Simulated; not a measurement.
End structure of OH on the 1x1 (111) surface of fcc Pd, one in a 2x2 cell, started at the site 'hollow Pd-Pd-Pd over Pd at depth 2.3 Å':

```xyz
18
Lattice="5.5772 0.0000 0.0000 -2.7886 4.8300 0.0000 0.0000 0.0000 26.0000" Properties=species:S:1:pos:R:3 pbc="T T T"
Pd     0.0000     1.6100     9.5922
Pd    -1.3943     4.0250     9.5922
Pd     2.7886     1.6100     9.5922
Pd     1.3943     4.0250     9.5922
Pd     1.3943     0.8050    11.8697
Pd     0.0000     3.2200    11.8697
Pd     4.1829     0.8050    11.8697
Pd     2.7886     3.2200    11.8697
Pd    -0.0142    -0.0081    14.1217
Pd    -1.3786     2.4242    14.2027
Pd     2.7685    -0.0077    14.1101
Pd     1.3775     2.4017    14.1101
Pd    -0.1040     1.5663    16.4706
Pd    -1.4845     3.9570    16.4706
Pd     2.7268     1.5745    16.3510
Pd     1.2923     3.9664    16.3583
O      0.6512     0.3759    18.0622
H      1.4212     0.8194    18.4707
```

Model: 18-atom slab, 6.8 Å thick at the start under the adsorbate (thin: gaps and levels are the slab's own), 6x6x1 mesh, Fermi-Dirac 0.1 eV, dipole correction, single point; no symmetry held, on the structure that PBE left; no spin, no spin-orbit, no U, no dispersion correction. At the end it is bonded to 2 Pd. In PBE it is, or lies within 0.03 eV of, the lowest of the starts that converged; the order may differ at this level.

A negative adsorption energy means that the adsorbate is more stable on the surface than in its reference.

**Question.** Estimate the change of the step from the bottom to the top vacuum level, against the clean slab that r2SCAN, at the PBE geometry returns for this input.

**Answer.** -0.084 eV

**Question.** Predict the work function of the top face from r2SCAN, at the PBE geometry.

**Answer.** 5.13 eV

**Question.** What adsorption energy against H2O(g) − ½ H2(g) at the same level does r2SCAN, at the PBE geometry give?

**Answer.** 0.41 eV

**Question.** What change of the work function does r2SCAN, at the PBE geometry give?

**Answer.** -0.099 eV
